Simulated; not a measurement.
## Band gap of RuIn₃ (P4₂/mnm, No. 136, 16 atoms in the cell; start mp-607450) at several levels of theory

No measured value is used here.

| level (code) | value (eV) |
|---|---|
| LDA | 0.18 |
| PBEsol+SOC | 0.18 (indirect) |
| r²SCAN+SOC | … |

Task: Fill in the missing entries.

Result: 
- r²SCAN+SOC, value (eV): 0.32 (indirect)

Computed values are for a static lattice. Levels without +SOC have no spin–orbit coupling; where heavier elements are present it shifts gaps, mostly down, and can invert bands.  Values are at the PBEsol cell. Cutoffs differ between the levels. The program's density-functional and Hartree–Fock values are scalar-relativistic unless marked +SOC, with PAW data made under PBE.

A start named mp-… is a Materials Project structure, which need not be a measured phase.
